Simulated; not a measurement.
Functionals compared on OH on the 1x1 (111) surface of fcc Pd, one in a 2x2 cell, started at the site 'hollow Pd-Pd-Pd over Pd at depth 4.5 Å', in the program (plane waves, PAW). The structure was relaxed with PBE; the other rows are single points on it, each with its references at the same level. Cutoff 420 eV (500 eV for r2SCAN).

Set-up: 18 atoms, 6.8 Å thick at the start under the adsorbate (thin: gaps and levels are the slab's own); mesh 6x6x1; 0.1 eV smearing; dipole correction on; 8 atoms held, the rest relaxed; no symmetry held; no spin, no spin-orbit, no U, no dispersion correction. At the end it is bonded to 3 Pd. In PBE this state lies 0.06 eV over the lowest of the starts that converged ('hollow Pd-Pd-Pd over Pd at depth 2.3 Å'). These notes are the PBE run's. Adsorption energies are against H2O(g) − ½ H2(g). A negative adsorption energy means that the adsorbate is more stable on the surface than in its reference.

| functional | adsorption energy (eV) | work function of the top face (eV) | change of the work function (eV) | rough cost of the single point |
|---|---|---|---|---|
| PBE | 0.71 | 3.79 | -1.44 | – |
| RPBE | 0.98 | 3.67 | -1.38 | around 4 core-minutes (rough) |
| r2SCAN | 0.37 | 3.84 | -1.39 | about 14 core-minutes (a rough figure) |

The program is a first-principles code.
